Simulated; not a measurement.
Base system: NaI in the rock salt structure (space group Fm-3m, No. 225; a = 6.529 Å). Axes: x, y, z lie along the cube axes.

Method: PBE, no spin-orbit coupling.

Base values:

```
Property    Value
--------  -------
Band gap  3.58 eV
```

It is then changed as follows: biaxial strain −1.23 %, plane normal [001], relaxed out of plane (Cartesian); in-plane vectors clamped, the third vector and the atoms free.

### Question
Estimate the effect on the band gap.

### Answer
The band gap grows by 0.03 eV, from 3.58 eV to 3.61 eV.

### Question
Predict the new energy relative to the base.

### Answer
The energy rises by 1.2 meV/atom.

Spin-orbit coupling, missing from the scalar runs, can matter with I. Whether these cells are dynamically stable was not tested.
